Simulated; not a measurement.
WTe2 (P6₃/mmc, No. 194, 6 atoms in the cell; start mp-1019322; a measured phase of this formula has another space group), treated with dielectric-dependent PBEsol hybrid (plane waves, PAW).

The input as run:

Input:
```yaml
crystal:
  lattice:
    - [3.4967602632, 0.0, 0.0]
    - [-1.7483801316, 3.0282832189, 0.0]
    - [0.0, 0.0, 14.0618417501]
  atoms:
    - { symbol: Te, position: [0.3333333333, 0.6666666667, 0.8789529443] }
    - { symbol: Te, position: [0.6666666667, 0.3333333333, 0.1210470557] }
    - { symbol: Te, position: [0.6666666667, 0.3333333333, 0.3789529443] }
    - { symbol: Te, position: [0.3333333333, 0.6666666667, 0.6210470557] }
    - { symbol: W, position: [0.3333333333, 0.6666666667, 0.25] }
    - { symbol: W, position: [0.6666666667, 0.3333333333, 0.75] }
  host: atoms
basis:
  ecutwfc: 460
  ecutrho_ratio: 4
  xc_grid: 2
kpoints:
  mp_grid: { grid: [9, 9, 2] }
  band_path: { path: [[0, 0, 0], [0.194444, 0.194444, 0]], npoints: 1 }
hamiltonian:
  xc:
    exchange: pbesol
    correlation: pbesol
    exx: { coeff: inverse_dielectric }
  dispersion: none
  pseudopotentials: { paw: { folder: ./paw }, kind: paw }
scf:
  occupations: { method: fermi_dirac, width: 0.01 }
  convergence: { dr2_threshold: 0.0000000006 }
output:
  forces: true
  stress: true
  eigenvalues: true
  write_bands: true
```

Question: How many irreducible k-points, plane waves at Γ does the program set up, and what pressure does the run end with?

Answer: 24 irreducible k-points, 3313 plane waves at Γ; P = -0.54 GPa, so the cell is stretched on average and its volume would shrink at this level.

From the output:

```
WARN output.stress: scf.exx.energy_threshold = 1e-6 eV is looser than the 6e-8 eV advised for a stress under a hybrid functional (1e-8 eV for each atom of the …
Crystal: 6 atoms, lattice volume = 148.903 Å³
Basis set: ecut = 460 eV, 3313 PW (Γ), exchange–correlation on 50×50×200 points (8 copies of the dense FFT grid, shifted against one another)
Bands: 56, of which v1, the nominal top of the filled ones, is band 46 counted from 1 (45 counted from 0)
Symmetry: 24 space group operations
Space group: P63/mmc (ITA 194), of the structure as read, at distance tolerance 5.3e-5 Å
k-points: 24 of 162
Initial density: superposition of atomic densities (chi_scale 0.1, normalization cell, long waves kept (reshape's long-wave potential 0.06 eV rms))
SCF iter   1: F=—  HF=-48122.554642 eV  |F-HF|=—  |Δ(HF+E_count)|=         —  Δρ=3.42e-2  dr2=2.05e0
SCF iter   2: F=—  HF=-48122.188766 eV  |F-HF|=—  |Δ(HF+E_count)|=   3.66e-1  Δρ=1.53e-2  dr2=6.22e-1
  ...
Crystal: 6 atoms, lattice volume = 148.903 Å³
Initial density: handed on by an earlier stage of this run
Functional: x = 0.9370170094468026 pbesol(κ = 0.804, μ = 0.12345679012345678) + 0.06298299055319742 exact, c = pbesol(β = 0.046)
Crystal: 6 atoms, lattice volume = 148.903 Å³
SCF iter   3: F=—  HF=-48165.143530 eV  |F-HF|=—  |Δ(HF+E_count)|=  3.64e-11  Δρ=5.69e-7  dr2=2.65e-9
SCF iter   4: F=-48165.143530 eV  HF=-48165.143530 eV  |F-HF|=7.28e-11  |Δ(HF+E_count)|=   9.02e-9  Δρ=3.01e-7  dr2=1.35e-10
SCF 3 converged in 4 iterations: F = -48165.143530 eV  dr2 = 1.35e-10
Free energy (F): -48165.143530 eV
Internal energy: -48165.143530 eV  (E = F + TS)
E sigma→0 (E₀):  -48165.143530 eV
Fermi energy:    13.275041 eV
--- Stress (GPa, compression-positive) ---
       -0.478539      -0.000000      -0.000000
       -0.000000      -0.478539       0.000000
       -0.000000       0.000000      -0.673496
  P = ⅓ Tr σ = -0.5435 GPa (-5.435 kbar)
```

The PAW data were made under PBE.

Note: cell and atoms aren't relaxed at this level (pressure -0.5 GPa). Note: the cell has widely spaced layers and the level no dispersion term, so their spacing and the moduli can rest on weak binding.

A start named mp-… is a Materials Project structure, which need not be a measured phase.
